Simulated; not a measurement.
A computed series for CdS: response to strain

Base system: CdS in the wurtzite structure (space group P6_3mc, No. 186; a = 4.196 Å, c = 6.830 Å).

Strains are applied to the cell and any free atomic positions relax.

Method: plane-wave PAW DFT at the PBE level (unnamed code 420 eV), without spin-orbit coupling.

Candidates:
(a) isotropic strain −3.00 %
(b) isotropic strain −1.80 %
(c) isotropic strain −0.60 %
(d) isotropic strain −1.20 %
(e) isotropic strain −2.40 %

Notes on the quantities. energy relative to the base: free energy F.

Question: Order them by energy relative to the base, lowest first.

Answer: (c) isotropic strain −0.60 % (+1.4 meV/atom), (d) isotropic strain −1.20 % (+5.9 meV/atom), (b) isotropic strain −1.80 % (+13 meV/atom), (e) isotropic strain −2.40 % (+24 meV/atom), (a) isotropic strain −3.00 % (+39 meV/atom)

No phonon test of stability was made.
